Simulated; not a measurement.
The work function (top / bottom face where they differ) in a series of structures.

Cell A: a slab of Cu (fcc, Fm-3m) cut along (111), 21 atoms, hexagonal cell of 5.13 Å (22.8 Å²), symmetry P3m1 within 0.02 Å, 9.3 Å thick under 16 Å of vacuum, in-plane vectors held at the crystal's; planes from bottom to top: Cu4 × 5 | H; added, foreign or displaced atoms, above the top plane: H bound to 3 Cu at 1.74 Å; spin state with PBE: run without spin, k-point mesh 11×11×1.
```
CELL_PARAMETERS angstrom
      5.13338     0.00000     0.00000
      2.56669     4.44564     0.00000
      0.00000     0.00000    25.02281
ATOMIC_POSITIONS crystal
  Cu 0.83299 0.33351 0.31997
  Cu 0.33351 0.33351 0.31997
  Cu 0.83333 0.83333 0.32031
  Cu 0.33351 0.83299 0.31997
  Cu 0.00024 0.00024 0.40303
  Cu 0.49952 0.00024 0.40303
  Cu 0.00024 0.49952 0.40303
  Cu 0.50000 0.50000 0.40331
  Cu 0.16667 0.16667 0.48655
  Cu 0.66749 0.16503 0.48648
  Cu 0.16503 0.66749 0.48648
  Cu 0.66749 0.66749 0.48648
  Cu 0.83283 0.33358 0.56912
  Cu 0.33358 0.33358 0.56912
  Cu 0.83333 0.83333 0.57262
  Cu 0.33358 0.83283 0.56912
  Cu 0.00018 0.00018 0.65461
  Cu 0.49964 0.00018 0.65461
  Cu 0.00018 0.49964 0.65461
  Cu 0.50000 0.50000 0.65122
  H  0.16667 0.16667 0.69089
```

Cell B: a slab of Cu (fcc, Fm-3m) cut along (111), 6 atoms, hexagonal cell of 2.57 Å (5.7 Å²), symmetry P3m1 within 0.02 Å, 9.3 Å thick under 16 Å of vacuum, in-plane vectors held at the crystal's; planes from bottom to top: Cu × 5 | H; added, foreign or displaced atoms, above the top plane: H bound to 3 Cu at 1.70 Å; spin state with PBE: run without spin, k-point mesh 21×21×1.
```
Cu5H
1.0
    2.56669     0.00000     0.00000
    1.28335     2.22282     0.00000
    0.00000     0.00000    25.02281
Cu H
5 1
Direct
  0.66667   0.66667   0.31803
  0.00000   0.00000   0.40115
  0.33333   0.33333   0.48475
  0.66667   0.66667   0.56840
  0.00000   0.00000   0.65531
  0.33333   0.33333   0.68871
```

Computed with an electronic-structure code (plane waves, PAW), the program's default PAW set, cutoff 420 eV, 500 eV for r2SCAN. The structures are at rest with PBE, within the held lattices; other levels are single points on them. Neutral cells; Fermi-Dirac smearing of at most 0.10 eV in the solids, energies taken to zero width. The lattices are those relaxed with PBE, so at other levels the solids can be strained, which adds to the spread. Larger cells are relaxed from a start prepared with the learned potential CHGNet till forces fall under 0.03 eV/Å, which some starts already meet. Cells are local rest points, mostly with their start's symmetry. No correction for cell size. A dispersion term ran beside these levels; it doesn't touch the electrons. Vacuum level less Fermi level; the slabs are metallic.

Problem. What does r2SCAN give for the work function (top / bottom face where they differ) of each cell (eV)?

Solution. 
| cell | r2SCAN |
|---|---|
| A | 4.81 |
| B | 4.93 / 4.83 |

With r2SCAN the top face's value of B exceeds that of A by 0.12 eV.

Problem. And at the other levels?

Solution. 
```
cell          PBE
----  -----------
A            4.78
B     4.82 / 4.80
```

With PBE the top face's value differs by no more than 0.04 eV between the cells.

The program is a code for electronic structure.
